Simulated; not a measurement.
One hop of O vacancy in monoclinic ZrO2, charge 0 (a nearby O jumps into the vacancy, along (0.00, -0.14, -0.48) of the unit cell), with all lengths of the cell changed by ±1 % against the relaxed PBE lattice. These are PBE, PAW (plane waves to 420 eV) values and carry that method's errors. Climbing-image NEB at the Γ point, 96 sites, energies then taken on a shifted 2×2×2 k-mesh at the same geometries, static nuclei, no finite-size correction.

In the compressed cell the barrier is 1.38 eV, with neighbours at the saddle Zr at 1.98, Zr at 2.22, Zr at 2.37 Å.

Q: What is it in the stretched cell?

A: 1.49 eV, with neighbours at the saddle Zr at 1.98, Zr at 2.26, Zr at 2.48 Å. Stretching raises the barrier by about 0.06 eV for each 1 % of strain.
